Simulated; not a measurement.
A stack in vacuum: Al-slab (√7×√7) on hBN (3×3), started at antiparallel, shifted by (1/3,2/3) (layers strained to one cell); the local minimum reached from a spacing of 3.1 Å, and another start can end elsewhere.

These are PBE+D3(BJ) (plane waves to 420 eV, PAW) values and carry that method's errors. Spin–orbit coupling is left out. Its k-point mesh 5×5×1, Fermi–Dirac width 0.05 eV. A dipole correction is on.

Question: Predict its spacing, binding and band alignment.

Answer: 
```
Item                                                                                                                                                        Result
--------------------------------------------------------------------------------------------------------------  --------------------------------------------------
gap between facing atomic planes                                                                                                                            3.52 Å
step of the vacuum level across the stack (top less bottom)                                                                                               +0.49 eV
in-plane strain of Al-slab against the same thin slab relaxed alone                                                                                         +3.2 %
interaction energy of the frozen layers                                                                                                               -18.4 meV/Å²
end of the close start of the same cell                                                                         spacing 3.51 Å, energy 0.0 meV/Å² against this one
interaction energy without the D3 term at this geometry                                                                                                +2.6 meV/Å²
work functions of the lower and upper faces                                                                                                       3.47 and 3.96 eV
electron and hole barriers of hBN, by shifting the isolated sheet's edges rigidly with the potential inside it                                    2.27 and 2.41 eV
work function of the free Al-slab face                                                                                                                     3.99 eV
electron barrier by the Schottky–Mott rule, from the layers frozen as in the stack                                                                         2.87 eV
```
